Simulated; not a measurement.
**Short convergence ladders for ReTc (P-6m2, 2 atoms in the cell)**

```
CELL_PARAMETERS angstrom
      2.74105     0.00000     0.00000
     -1.37053     2.37382     0.00000
      0.00000     0.00000     4.42695
ATOMIC_POSITIONS crystal
  Tc 0.66667 0.33333 0.00000
  Re 0.00000 0.00000 0.50000
```

Base method: LDA (PW92), default PAW files made with PBE (plane waves).

Base settings: basis.ecutwfc = 36.7 Ry; kpoints.mp_grid.grid = 14 14 8; hamiltonian.xc = lda; hamiltonian.pseudopotentials = {kind: paw} (the program's default PAW files); scf.occupations.method = fermi_dirac; scf.occupations.width = 0.0073 Ry.

Core times come from one kind of shared machine, to one figure; runs under 30 s give none.

**Zone-centre phonons against the cutoff**

In this ladder: phonons.method = dfpt.

The mesh stays at the base's, so the ladder's end is converged at best in this setting alone.

Frequencies are those of the unrelaxed cell, without the LO-TO term of polar crystals.

Only quantities that move along the ladder and can be compared are tabulated.

```csv
basis.ecutwfc,highest zone-centre frequency (cm⁻¹),core time / last (rough)
18.4 Ry,218.7,0.2
22 Ry,126.8,0.3
25.7 Ry,122.3,0.4
31.2 Ry,123.4,0.4
36.7 Ry,123.5,0.5
44.1 Ry,123.5,0.7
55.1 Ry,123.5,1
```

Coarsest basis.ecutwfc that holds the highest zone-centre frequency within 1 cm⁻¹ of the last step, with all finer ones: 31.2 Ry, at about 0.4 of the last step's time; the step before is off by 1.2 cm⁻¹.

**The force threshold of a relaxation**

On ReTc (P3m1, 2 atoms in the cell): one atom moved by 0.15 angstrom.

In this ladder: relax = atoms.

The mesh stays at the base's, so the ladder's end is converged at best in this setting alone.

Only quantities that move along the ladder and can be compared are tabulated.

```csv
relax.f_tol,free energy less the last step's (meV/atom),largest force left (eV/Å),relaxation steps
0.2 eV/Å,2.37,0.1679,2
0.1 eV/Å,0.00,0.0031,3
0.05 eV/Å,0.00,0.0031,3
0.03 eV/Å,0.00,0.0031,4
0.02 eV/Å,0.00,0.0031,4
0.01 eV/Å,0.00,0.0031,4
0.005 eV/Å,0.00,0.0031,4
0.002 eV/Å,0.00,0.0001,5
0.001 eV/Å,0.00,0.0001,5
```

Coarsest relax.f_tol that holds the free energy within 1 meV/atom of the last step, with all finer ones: 0.1 eV/Å; the step before is off by 2.4 meV/atom.

Coarsest relax.f_tol that holds the largest force left within 0.01 eV/Å of the last step, with all finer ones: 0.1 eV/Å; the step before is off by 0.17 eV/Å.

On the base run: the starting cell comes from a database of computed structures (which also holds hypothetical and non-ambient phases and stackings), without a prior relaxation at this level. Its lattice was rescaled by up to half a per cent. Spin polarisation is off. In the base run, with a pressure of about -8 GPa the cell is away from its equilibrium volume at this level. The cutoff lies below the one recommended for these files.

Keys are those of the program.
